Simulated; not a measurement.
A geometry from early in the relaxation of H2 on the (0001) surface of corundum (every outer O closed by H; a constructed slab, bottom: 3 O), one in a cell of 20 Å², started at the site 'top H'.

Host crystal: corundum, with a band gap (PBE, scalar-relativistic without spin-orbit coupling).

```
CELL_PARAMETERS angstrom
      4.80875     0.00000     0.00000
     -2.40438     4.16450     0.00000
      0.00000     0.00000    27.50000
ATOMIC_POSITIONS crystal
  O  0.63792 0.69008 0.38032
  O  0.31159 0.99196 0.38252
  O  0.01103 0.35469 0.38101
  Al 0.98036 0.00547 0.41408
  Al 0.32124 0.67504 0.42584
  O  0.29365 0.31521 0.46001
  O  0.98823 0.69919 0.45990
  O  0.67818 0.00827 0.45982
  Al 0.65369 0.34209 0.49018
  Al 0.98732 0.00771 0.50971
  O  0.96339 0.34156 0.54003
  O  0.65300 0.64772 0.53979
  O  0.34495 0.03203 0.54015
  Al 0.32085 0.67482 0.57405
  Al 0.64971 0.33376 0.58583
  O  0.62257 0.99140 0.61963
  O  0.33127 0.36479 0.61886
  O  0.99433 0.66530 0.61736
  H  0.64433 0.48945 0.37930
  H  0.27977 0.91184 0.34963
  H  0.13053 0.38729 0.35117
  H  0.82960 0.99780 0.62063
  H  0.41827 0.48460 0.64868
  H  0.04268 0.63380 0.65026
  H  0.96365 0.63380 0.71790
  H  0.12170 0.63380 0.71790
```

Slab: 26 atoms, 8.3 Å thick at the start with caps and adatoms under the adsorbate (thin: gaps and levels are the slab's own); k 5x5x1, smearing 0.01 eV, dipole-corrected; one frame; no symmetry held; no spin, no spin-orbit, no U.

### Question
Which of the free atoms feel forces over three tenths of the largest with PBE with D3(BJ) dispersion, and what are they? Held atoms (counted from 1): 1, 2, 3, 4, 5, 6, 7, 8, 19, 20, 21.

### Answer


```
atom  Fx (eV/Å)     Fy     Fz
----  ---------  -----  -----
H25        0.28  -0.01   0.07
H26       -0.26   0.01   0.09
O18        0.01  -0.02  -0.16
Al15       0.03   0.04  -0.10
Al14      -0.05   0.00  -0.09
```
